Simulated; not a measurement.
Consider a (11-20) superlattice of 6 layers of ZnO and 2 of CdO (both in the wurtzite type), in-plane lattice that of CdO; the cell holds Zn12O16Cd4 (CdO held in this type, which need not be the stable form).

The numbers are results of PBE (plane waves to 420 eV, PAW), not measurements. Scalar-relativistic, without spin–orbit coupling; PBE gaps are too small against experiment. Its k-point mesh 5×5×3, Fermi–Dirac width 0.01 eV.

Predict its period and gap.


| Property | Result |
|---|---|
| period | 12.67 Å |
| in-plane lattice vector | 6.357 Å |
| strain of bulk ZnO held on this lattice, in plane and along the normal | +11.91 and +9.50 %, then -7.50 % |
| PBE gap of the superlattice over the mesh and listed points off it | under 0.05 eV |
